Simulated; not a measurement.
Base system: Hf in the hcp (Mg type) structure (space group P6_3/mmc, No. 194; a = 3.159 Å, c = 5.000 Å).

The other end (x = 1) is Ta in the hcp (Mg type) structure (space group P6_3/mmc, No. 194; a model cell, its experimental status unchecked): 18.11 Å³/atom, gap zero; this end may not be an ambient phase.

Method: PBEsol (plane waves to 420 eV, PAW, scalar-relativistic without spin-orbit coupling).

For the base:

- Volume per atom: 21.61 Å³

One thing is altered: a fraction x = 0.75 of the Hf sites is given to Ta, ordered in a cell of 4 atoms (starting symmetry P-6m2) and fully relaxed.

Starting cell:

```xyz
4
Lattice="-1.5129 -2.6204 0.0000 -1.5129 2.6204 0.0000 0.0000 0.0000 -9.5778" Properties=species:S:1:pos:R:3 pbc="T T T"
Hf    -1.5129    -0.8735    -5.9861
Ta    -1.5129    -0.8735    -1.1972
Ta    -1.5129     0.8735    -8.3806
Ta    -1.5129     0.8735    -3.5917
```

Predict the new mixing energy and volume per atom.

The mixing energy is +0.07 eV/atom (to 0.01 eV only: unlike meshes or grids) (against an end that may be hypothetical); the volume per atom decreases by 2.814 Å³ to 18.79 Å³.

Each cell is one ordered arrangement of few atoms, which overstates ordering effects compared with a random alloy. No phonon test of stability was made. The final runs are not spin-polarised. An odd electron count without spin: HfTa3. This is not the structure that Ta has at room temperature and ambient pressure.

The program is a code for electronic structure.
